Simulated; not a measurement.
**From total energies to the order of phases: HfO2 with one Zn and one O vacancy**

Cells of 16 cation and 32 anion sites of HfO2, atoms and cell relaxed at PBE from the phase named, static lattice at 0 K. Energies are per cation site over the monoclinic cell of the same make-up. Metal guests replace cations. A vacancy empties an O site next to the guests. Where both kinds of O site were run, the lower is taken. These are ordered model cells; other placings weren't searched. The tetragonal start left its phase on relaxing and isn't shown.

Plane-wave PAW runs of the program, PBE at 420 eV, r2SCAN at 500 eV on the PBE geometry, without spin–orbit coupling or a Hubbard term. No spin polarisation.

```csv
phase,"total energy of the cell, PBE (eV)",volume (Å³),"highest filled to lowest empty level, PBE (eV)",space group at the end
monoclinic,-256809.951,566.1,3.49,P1
polar orthorhombic,-256808.813,551.9,3.41,P1
antipolar orthorhombic,-256808.805,546.2,3.41,P1
```

Problem. Give each phase's energy per cation site against the monoclinic cell, and name the lowest of the phases shown.

Solution. 
- polar orthorhombic: (-256808.813 − (-256809.951)) eV / 16 = +71 meV
- antipolar orthorhombic: (-256808.805 − (-256809.951)) eV / 16 = +72 meV

The monoclinic cell is the lowest of those shown, at 0 K; surfaces, strain and heat, which films add, aren't in these numbers. On the same geometries r2SCAN gives +59 meV (polar orthorhombic), +54 meV (antipolar orthorhombic).
